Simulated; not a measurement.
## NbSi2: pressure series

Base system: NbSi₂ (space group P6_422, No. 181; a = 4.810 Å, c = 6.618 Å).

Cell and atoms are relaxed at each pressure.

Method: PBE (plane waves to 420 eV, PAW, no spin-orbit coupling), earlier PAW set.

```csv
P (GPa),V (Å³/atom)
-2.00,14.912
-1.00,14.823
2.99,14.494
6.99,14.200
15.00,13.691
30.01,12.936
50.00,12.173
75.00,11.449
100.00,10.881
```

A third-order Birch–Murnaghan fit to these points gives V₀ = 14.73 Å³/atom, B₀ = 177 GPa and B₀′ = 4.1. At pressure 100 GPa the volume is 73.8 % of V₀.

Load acts through the strain it causes; cell and atoms are relaxed under it. No phonon test of stability was made. Competing high-pressure phases were not computed. The final runs are not spin-polarised. An odd electron count without spin: NbSi2.

The program is a quantum-chemistry and plane-wave code.
